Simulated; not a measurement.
**Ir-slab (1×1) on Ru-slab (1×1), started at antiparallel, no shift (facing atoms over hollows or bridges; layers strained to one cell); the local minimum reached from a spacing of 2.3 Å, and another start can end elsewhere**

Method: PBE+D3(BJ) (plane waves to 420 eV, PAW). Scalar-relativistic, without spin–orbit coupling; the runs are not spin-polarised. Its k-point mesh 18×18×1, Fermi–Dirac width 0.05 eV. A dipole correction is on.

gap between facing atomic planes: 2.22 Å
step of the vacuum level across the stack (top less bottom): +0.44 eV
interaction energy of the frozen layers: -402.7 meV/Å²
interaction energy without the D3 term at this geometry: -285.8 meV/Å²
work functions of the lower and upper faces: 5.05 and 5.49 eV

```yaml
crystal:
  lattice:
    - [2.66752, 0.00000, 0.00000]
    - [-1.33376, 2.31014, 0.00000]
    - [0.00000, 0.00000, 33.30600]
  atoms:
    - { symbol: Ru, position: [0.33333, 0.66667, 0.27094] }
    - { symbol: Ru, position: [0.66667, 0.33333, 0.33364] }
    - { symbol: Ru, position: [0.33333, 0.66667, 0.39783] }
    - { symbol: Ru, position: [0.66667, 0.33333, 0.46258] }
    - { symbol: Ir, position: [0.00000, 0.00000, 0.52927] }
    - { symbol: Ir, position: [0.66667, 0.33333, 0.59707] }
    - { symbol: Ir, position: [0.33333, 0.66667, 0.66376] }
    - { symbol: Ir, position: [0.00000, 0.00000, 0.73015] }
```
